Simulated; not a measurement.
Base system: HfGe$_{2}$ (space group Cmcm, No. 63; a = 3.781 Å, b = 14.744 Å, c = 3.747 Å). Axes: x, y, z lie along a, b, c of the conventional cell.

The values are results of PBEsol (PAW; 420 eV plane waves; spin-orbit coupling left out), earlier PAW set, not measurements.

Base values:

| Property | Value |
|---|---|
| Band gap | zero |

Modification: the cell is compressed by 0.97 % along x with no lateral relaxation, atoms relaxed at fixed cell.

Question: How does this affect the energy relative to the base?

Answer: The energy increases by 1.1 meV/atom.

Question: What happens to the band gap?

Answer: The band gap remains zero.

Without a gap, meshes like the base's 13×13×12 leave anisotropic stresses uncertain by several tenths of a GPa, and small strain energies with them. The cells carry an imposed strain or load. Whether these cells are dynamically stable was not tested. The final runs are not spin-polarised.
